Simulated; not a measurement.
A structure of Mg-slab on MoS2 (a run towards one local minimum of the spacing) (MoS2 trigonal-prismatic (1H); layers strained to one cell) off equilibrium:

```
CELL_PARAMETERS angstrom
      5.46286     0.00000     0.00000
     -2.73143     4.73097     0.00000
      0.00000     0.00000    31.70000
ATOMIC_POSITIONS crystal
  S  0.33333 0.00000 0.28391
  S  0.66667 0.66667 0.28391
  S  0.00000 0.33333 0.28391
  Mo 0.33333 0.33333 0.33312
  Mo 0.66667 0.00000 0.33312
  Mo 0.00000 0.66667 0.33312
  S  0.33333 0.00000 0.38233
  S  0.66667 0.66667 0.38233
  S  0.00000 0.33333 0.38233
  Mg 0.66667 0.33333 0.47382
  Mg 0.00000 0.00000 0.47382
  Mg 0.33333 0.66667 0.47382
  Mg 0.66667 0.00000 0.55457
  Mg 0.00000 0.66667 0.55457
  Mg 0.33333 0.33333 0.55457
  Mg 0.66667 0.33333 0.63533
  Mg 0.00000 0.00000 0.63533
  Mg 0.33333 0.66667 0.63533
  Mg 0.66667 0.00000 0.71609
  Mg 0.00000 0.66667 0.71609
  Mg 0.33333 0.33333 0.71609
```

All values below come from PBE+D3(BJ) (plane waves to 420 eV, PAW). Spin–orbit coupling is left out; the runs are not spin-polarised. Its k-point mesh 9×9×1, Fermi–Dirac width 0.05 eV. A dipole correction is on.

### Question
What forces act on the atoms (eV/Å, in the order given)?

### Answer
```tsv
atom	Fx	Fy	Fz
S1	0.000	0.000	-0.158
S2	0.000	0.000	-0.158
S3	0.000	0.000	-0.158
Mo4	0.000	0.000	-0.248
Mo5	0.000	0.000	-0.248
Mo6	0.000	0.000	-0.248
S7	0.000	0.000	0.565
S8	0.000	0.000	0.565
S9	0.000	0.000	0.565
Mg10	0.000	0.000	-0.196
Mg11	0.000	0.000	-0.196
Mg12	0.000	0.000	-0.196
Mg13	0.000	0.000	0.021
Mg14	0.000	0.000	0.021
Mg15	0.000	0.000	0.021
Mg16	0.000	0.000	-0.059
Mg17	0.000	0.000	-0.059
Mg18	0.000	0.000	-0.059
Mg19	0.000	0.000	0.075
Mg20	0.000	0.000	0.075
Mg21	0.000	0.000	0.075
```
